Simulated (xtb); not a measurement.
xtb 6.7.1, GFN2-xTB: Rh(Cp)(CO)2 triplet ([O+]#[C-]->[Rh+]<-[C-]#[O+].c1cc[cH-]c1), charge 0, multiplicity 3, 15 atoms. The geometry is a generated start, not checked to be a minimum at this level.

```json
{
 "run_flags": "--grad",
 "method": "GFN2-xTB",
 "--acc": "1 (default)",
 "--etemp (K)": "300 (default)",
 "basis_functions": "51",
 "valence_electrons": "54"
}
```

```xyz
15

Rh     0.5621     0.6597     0.0045
C      0.2606    -1.5370     0.1920
C     -0.2258    -1.1857    -1.0913
C     -1.2604    -0.2370    -0.8915
C     -1.5330    -0.1467     0.5142
C     -0.5927    -0.9426     1.1819
H      0.9715    -2.3260     0.3957
H      0.0824    -1.6091    -2.0343
H     -1.9164     0.1376    -1.6653
H     -2.3860     0.3478     0.9537
H     -0.5850    -1.1813     2.2346
O      3.3064     1.1718     1.0868
C      2.2559     0.9522     0.6832
O      0.5293     3.4909    -0.9658
C      0.5313     2.4054    -0.5984
```

Charge 0 and multiplicity 3 are set for this test and not shown to be the ground state. GFN-xTB has no spin term: --uhf 2 sets the occupations alone.

One run each on 1 thread. Values of broydamp tried: 0.02, 0.05, 0.1, 0.2, 0.4 (default), 0.6, 0.8, 1.

**Question.** Which value of broydamp needs the fewest SCC iterations, and what happens away from it?

**Answer.** Fewest SCC iterations: 0.4 (default) with 16. The count rises to 40 at 0.02. All converge to one solution.

| broydamp | SCC iterations | end |
|---|---|---|
| 0.02 | 40 | same solution |
| 0.05 | 34 | same solution |
| 0.1 | 25 | same solution |
| 0.2 | 19 | same solution |
| 0.4 (default) | 16 | same solution |
| 0.6 | 20 | same solution |
| 0.8 | 22 | same solution |
| 1 | 24 | same solution |
